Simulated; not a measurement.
A 65-atom cell of O interstitial in rock-salt CaO, charge 0, off equilibrium (a step of a relaxation). These are PBE, PAW (plane waves to 420 eV) values and carry that method's errors. 2×2×2 shifted k-points, no spin polarisation. The relaxation began from the geometry relaxed at the charge before, with small random moves. Other starts of this defect can end lower.

```
65
Lattice="9.662 0.000 0.000 0.000 9.662 0.000 0.000 0.000 9.662" Properties=species:S:1:pos:R:3 pbc="T T T"
Ca    -0.154    -0.021    -0.024
Ca     0.022     2.395     2.397
Ca     2.439    -0.023     2.575
Ca     2.442     2.578    -0.027
O     -0.100    -0.004     2.516
O     -0.100     2.516    -0.006
O      2.718    -0.311    -0.306
O      2.421     2.517     2.517
Ca    -0.043     0.016     4.843
Ca    -0.018     2.434     7.270
Ca     2.402     0.014     7.136
Ca     2.401     2.458     4.843
O     -0.020     0.010     7.258
O     -0.017     2.432     4.849
O      2.402     0.013     4.857
O      2.408     2.437     7.255
Ca    -0.043     4.843     0.017
Ca    -0.018     7.273     2.434
Ca     2.400     4.843     2.459
Ca     2.401     7.137     0.016
O     -0.016     4.849     2.433
O     -0.021     7.259     0.010
O      2.401     4.856     0.014
O      2.407     7.256     2.437
Ca    -0.017     4.832     4.833
Ca    -0.010     7.250     7.251
Ca     2.403     4.851     7.229
Ca     2.403     7.229     4.850
O     -0.010     4.850     7.249
O     -0.011     7.249     4.849
O      2.410     4.859     4.860
O      2.408     7.231     7.232
Ca     4.937     0.013     0.015
Ca     4.806     2.433     2.434
Ca     7.235     0.016     2.458
Ca     7.235     2.457     0.017
O      4.822     0.009     2.437
O      4.820     2.436     0.009
O      7.223     0.014     0.015
O      7.230     2.431     2.432
Ca     4.848     0.013     4.851
Ca     4.829     2.425     7.250
Ca     7.229     0.013     7.232
Ca     7.245     2.431     4.833
O      4.847     0.009     7.234
O      4.830     2.425     4.848
O      7.218     0.004     4.860
O      7.230     2.425     7.249
Ca     4.849     4.850     0.014
Ca     4.828     7.250     2.428
Ca     7.245     4.832     2.434
Ca     7.229     7.231     0.015
O      4.830     4.849     2.427
O      4.846     7.232     0.010
O      7.218     4.859     0.008
O      7.230     7.248     2.428
Ca     4.830     4.838     4.840
Ca     4.821     7.257     7.258
Ca     7.239     4.838     7.250
Ca     7.239     7.248     4.840
O      4.822     4.840     7.258
O      4.822     7.256     4.842
O      7.234     4.842     4.846
O      7.238     7.255     7.257
O      1.880     0.543     0.536
```

Question: Which atoms (counted from 1) feel the largest forces, and how much energy is released by the end of this relaxation?

Answer: 
```json
[
 {"atom": "O65", "Fx": "0.14", "Fy": "-0.11", "Fz": "-0.09", "size (eV/Å)": "0.20"},
 {"atom": "Ca11", "Fx": "0.00", "Fy": "0.00", "Fz": "0.18", "size (eV/Å)": "0.18"},
 {"atom": "Ca20", "Fx": "0.00", "Fy": "0.14", "Fz": "0.00", "size (eV/Å)": "0.14"},
 {"atom": "Ca33", "Fx": "-0.14", "Fy": "0.00", "Fz": "0.00", "size (eV/Å)": "0.14"}
]
```
Relaxation lowers the energy by 0.049 eV.
